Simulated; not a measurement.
System: fluorite HgF2. Method: BLYP (plane waves, PAW).

Numerical settings: plane-wave cutoff 520 eV, 10×10×10 k mesh, Fermi–Dirac smearing 0.01 eV, scalar-relativistic PAW data made under PBE.

Cell (measured lattice):

```cif
data_F2Hg
_chemical_formula_sum 'Hg1 F2'
_space_group_name_H-M_alt 'P 1'
_space_group_IT_number 1
_cell_length_a 3.91737
_cell_length_b 3.91737
_cell_length_c 3.91737
_cell_angle_alpha 60.000
_cell_angle_beta 60.000
_cell_angle_gamma 60.000
loop_
_space_group_symop_operation_xyz
  'x, y, z'
loop_
_atom_site_label
_atom_site_type_symbol
_atom_site_fract_x
_atom_site_fract_y
_atom_site_fract_z
_atom_site_occupancy
Hg1 Hg 0.00000 0.00000 0.00000 1
F1 F 0.25000 0.25000 0.25000 1
F2 F 0.75000 0.75000 0.75000 1
```

### Question
Predict the band gap.

### Answer

band gap: 0.95 eV

Note: cell and atoms aren't relaxed at this level (pressure 9.0 GPa).

Spin–orbit coupling is not included.

Computed values are for the static lattice.

Cost on a shared machine: around 8 core-seconds (rough).

The program is a code for electronic structure.
